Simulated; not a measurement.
We consider BaBrF (P4/nmm, No. 129, 6 atoms in the cell; start COD 9011174), described by HSE06+SOC (plane waves, PAW).

Settings: plane-wave cutoff 460 eV, 6×6×4 k mesh (along the axes of the cell as run), Fermi–Dirac smearing 0.01 eV, PAW data made under PBE.

Cell (measured lattice):

```
BaBrF
1.0
    4.50800     0.00000     0.00000
    0.00000     4.50800     0.00000
    0.00000     0.00000     7.44100
Ba Br F
2 2 2
Direct
  0.50000   0.00000   0.19110
  0.00000   0.50000   0.80890
  0.50000   0.00000   0.64970
  0.00000   0.50000   0.35030
  0.00000   0.00000   0.00000
  0.50000   0.50000   0.00000
```

Estimate the band gap that the calculation returns.


* **band gap**: 5.87 eV (on the SCF k mesh) (direct)

Note: the file's cell can be that of a phase stable at another temperature; cell and atoms aren't relaxed at this level (largest force component 0.02 eV/Å, pressure 0.7 GPa).

Computed values are for the static lattice.

It cost around 40 core-minutes (rough) of CPU time.

The program is an electronic-structure code.
